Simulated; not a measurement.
Results of PBE0 (PAW) for rock-salt ZnO (high-pressure phase).

Numerical settings: plane-wave cutoff 460 eV, 10×10×10 k mesh, Fermi–Dirac smearing 0.01 eV, scalar-relativistic PAW data made under PBE.

Properties against volume:

```
V (Å³/atom)  P (GPa)  direct gap at Γ (eV)  smallest gap on the k mesh (eV)
-----------  -------  --------------------  -------------------------------
9.263          10.92                 5.129                            3.731
9.507           5.09                 4.861                            3.566
9.741           0.19                 4.619                            3.416
9.994          -4.45                 4.371                            3.261
10.238         -8.32                 4.146                            3.118
```

The fundamental gap (3.41 eV at the equilibrium volume, on the SCF mesh) lies elsewhere than Γ–Γ.

Note: the relaxation could not lower the start's symmetry, so the cell can be a saddle point above a distorted one.
